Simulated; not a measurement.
# By hand: formation energy of NbN (rock salt, Fm-3m) from the elements

Subject: the formation energy of NbN (rock salt, Fm-3m) from the elements. Reaction: Nb (bcc) + 1/2 N2 (gas) → NbN (rock salt). Negative: the products are lower in energy. The value is per atom of the solid.

NbN (rock salt, Fm-3m), 2 atoms in the cell; metallic (partly filled levels) with PBE; spin state with PBE: run without spin. Conventional cell: a = b = c = 4.421 Å, α = β = γ = 90.00°.

Setting: static, neutral cells (PAW) whose structures rest at the PBE level. The program runs with its PAW set soft_1. Other levels take these structures. The lattices are those relaxed with PBE, so at other levels the solids can be strained, which adds to the spread. A dispersion term (D3(BJ), or D4 for r2SCAN) was computed beside these levels and is taken off wherever the name lacks it. No Hubbard U is applied.

Total energies of the cells in eV, at zero smearing width. They compare only within one column; the weights balance every element.

```
cell             atoms  weight          PBE         RPBE
---------------  -----  ------  -----------  -----------
NbN (rock salt)      2      +2  -4938.23927  -4946.51872
Nb (bcc)             1      −2  -4552.31598  -4559.21047
N2 (gas)             2      −1   -768.03289   -771.51486
```

PBE: 2 × (-4938.23927) − 2 × (-4552.31598) − (-768.03289) = -3.814 eV; dividing by 4 atoms gives -0.95 eV/atom.

RPBE: 2 × (-4946.51872) − 2 × (-4559.21047) − (-771.51486) = -3.102 eV; dividing by 4 atoms gives -0.78 eV/atom.

What follows from the PBE value: A formula unit of NbN has 2 atoms, so it forms with -0.9534 × 2 = -1.907 eV, or -184.0 kJ/mol at 96.485 kJ/mol per eV.
